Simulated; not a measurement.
The reference is KZnF3 in the cubic perovskite structure (space group Pm-3m, No. 221; a = 4.127 Å). Axes: x, y, z lie along the cube axes.

Computed with plane-wave PAW DFT at the PBE level (unnamed code 420 eV), spin-orbit coupling left out.

Base values:

| Item | Result |
|---|---|
| Volume per atom | 14.06 Å³ |

Perturbation: biaxial strain +1.80 %, plane normal [001], relaxed out of plane (Cartesian); in-plane vectors clamped, the third vector and the atoms free.

Task: What happens to the energy relative to the base?

Result: The energy rises by 3.3 meV/atom.

Task: How does this affect the volume per atom?

Result: The volume per atom goes up by 0.31 Å³ to 14.37 Å³.

No phonon test of stability was made. Many cubic perovskites are stable only at high temperature; tilts and polar distortions were not tested.
